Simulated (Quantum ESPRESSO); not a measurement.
Checking a run of Quantum ESPRESSO on CdI₂ (P-3m1, 15 atoms in the cell). The aim is a self-consistent single point with DFT, PBE, plane waves, GBRV 1.5 ultrasoft (PBE) pseudopotentials.

Cell that was meant: a = 4.2465 Å, b = 4.2465 Å, c = 36.0091 Å, α = 90.00°, β = 90.00°, γ = 120.00°.

Part of the input:

```fortran
I     0.000000000    0.000000000    0.247200000
K_POINTS automatic
5 5 1  0 0 0
CELL_PARAMETERS bohr
   4.246456560     0.000000000     0.000000000
  -2.123228280     3.677539257     0.000000000
   0.000000000     0.000000000    36.009062007
```

Output (repeated stretches shortened):

```
     Message from routine setup:
     using ibrav=0 with symmetry is DISCOURAGED, use correct ibrav instead
     G-vector sticks info
   [... lines left out ...]
        k(    3) = (   0.0000000   0.4618802   0.0000000), wk =   0.4800000
        k(    4) = (   0.2000000   0.3464102   0.0000000), wk =   0.4800000
        k(    5) = (   0.2000000   0.5773503   0.0000000), wk =   0.4800000

     Dense  grid:    26983 G-vectors     FFT dimensions: (  20,  20, 180)

     Smooth grid:    19291 G-vectors     FFT dimensions: (  18,  18, 150)

     Initial potential from superposition of free atoms

     starting charge     127.4987, renormalised to     130.0000

     negative rho (up, down):  6.788E-02 0.000E+00
     Self-consistent Calculation

     iteration #  1     ecut=    40.00 Ry     beta= 0.30

     negative rho (up, down):  9.300E-02 0.000E+00

     total energy              =   -1138.95085094 Ry
     estimated scf accuracy    <       1.65897794 Ry

     iteration #  2     ecut=    40.00 Ry     beta= 0.30

     negative rho (up, down):  1.017E-01 0.000E+00

     total energy              =   -1138.82658996 Ry
     estimated scf accuracy    <       1.58172503 Ry

     iteration #  3     ecut=    40.00 Ry     beta= 0.30

     negative rho (up, down):  1.261E-01 0.000E+00

     total energy              =   -1138.45302439 Ry
     estimated scf accuracy    <      10.47567470 Ry

   [... 17 blocks of this kind left out ...]

     iteration # 21     ecut=    40.00 Ry     beta= 0.30

     negative rho (up, down):  1.477E-01 0.000E+00

     total energy              =   -1138.90828187 Ry
     estimated scf accuracy    <          1.3E-09 Ry

     iteration # 22     ecut=    40.00 Ry     beta= 0.30

     negative rho (up, down):  1.477E-01 0.000E+00
     End of self-consistent calculation

     highest occupied, lowest unoccupied level (ev):    64.2592   59.9885

!    total energy              =   -1138.90828187 Ry
     estimated scf accuracy    <          4.3E-11 Ry

     convergence has been achieved in  22 iterations

     negative rho (up, down):  1.477E-01 0.000E+00

     Forces acting on atoms (cartesian axes, Ry/au):

     atom    1 type  1   force =    -0.00000000   -0.00000000    0.06551650
     atom    2 type  1   force =     0.00000000    0.00000000   -0.06551650
     atom    3 type  1   force =     0.00000000    0.00000000   -0.11293587
     atom    4 type  1   force =     0.00000000    0.00000000    0.11293587
     atom    5 type  1   force =    -0.00000000    0.00000000    0.00000000
   [... lines left out ...]
     Total force =    18.746292     Total SCF correction =     0.000069
   [... lines left out ...]

     negative rho (up, down):  1.477E-01 0.000E+00
          total   stress  (Ry/bohr**3)                   (kbar)     P=    39667.44
   0.28450113   0.00000000  -0.00000000        41851.56        0.00       -0.00
   0.00000000   0.28450113  -0.00000000            0.00    41851.56       -0.00
  -0.00000000  -0.00000000   0.23995907           -0.00       -0.00    35299.20

   JOB DONE.
```

Problem. Is anything amiss in this input, and did it matter?

Solution. The run is not sound. The fault is this: cell lengths typed in angstrom where bohr is read. 1 bohr is 0.529 Å, so a mix-up scales every length by 1.89 or 0.529 and the volume by 6.75 or 0.148. To fix it, give the lengths in the unit that the key or card expects. The run converged in 22 iterations without an error; against the sound input the free energy rises by 83.3 eV/atom, the pressure goes from 1.67 to 3967 GPa and the largest force goes from 0.244 to 153.8 eV/Å.

The sound input it was made from differs as follows (other fixes are possible):
```diff
-CELL_PARAMETERS bohr
-   4.246456560     0.000000000     0.000000000
-  -2.123228280     3.677539257     0.000000000
-   0.000000000     0.000000000    36.009062007
+CELL_PARAMETERS angstrom
+   4.246456132     0.000000000     0.000000000
+  -2.123228066     3.677538886     0.000000000
+   0.000000000     0.000000000    36.009062000
```

With that input, the run converged in 14 iterations: free energy E − TS -16745.3855 eV; top of the valence band (on the code's own zero) 3.55 eV; gap on the k-point mesh 2.51 eV; pressure 1.67 GPa; largest force (vector length) 0.244 eV/Å (DFT, PBE, plane waves, GBRV 1.5 ultrasoft (PBE) pseudopotentials).

On the sound input: the starting cell comes from a database of computed structures (which also holds hypothetical and non-ambient phases and stackings), without a prior relaxation at this level. Its lattice was rescaled by a random factor within 2.5 % of one. Spin-orbit coupling is off.
